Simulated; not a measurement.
## BeSe: pressure series

The parent structure is BeSe in the zinc blende structure (space group F-43m, No. 216; a = 5.129 Å).

Cell and atoms are relaxed at each pressure.

Levels (PAW): PBEsol (420 eV, scalar-relativistic without spin-orbit coupling); r2SCAN (500 eV, no spin-orbit coupling); HSE06 (420 eV, no spin-orbit coupling).

Band gaps by level, all at the geometries relaxed with PBEsol:

| case | PBEsol | r2SCAN | HSE06 |
|---|---|---|---|
| base | 2.47 eV | 3.08 eV | 3.45 eV |
| pressure −2 GPa | 2.52 eV | 3.14 eV | 3.50 eV |
| pressure −1 GPa | 2.49 eV | 3.11 eV | 3.47 eV |
| pressure 0.7 GPa | 2.45 eV | 3.06 eV | 3.43 eV |
| pressure 1.5 GPa | 2.43 eV | 3.04 eV | 3.40 eV |
| pressure 5 GPa | 2.34 eV | 2.95 eV | 3.31 eV |
| pressure 7.5 GPa | 2.28 eV | 2.89 eV | 3.25 eV |
| pressure 10 GPa | 2.22 eV | 2.84 eV | 3.18 eV |

Single points use the geometry relaxed with PBEsol. HSE06 gaps are upper bounds (no full band path). Load acts through the strain it causes; cell and atoms are relaxed under it. Whether these cells are dynamically stable was not tested. No other phases were tried under pressure.
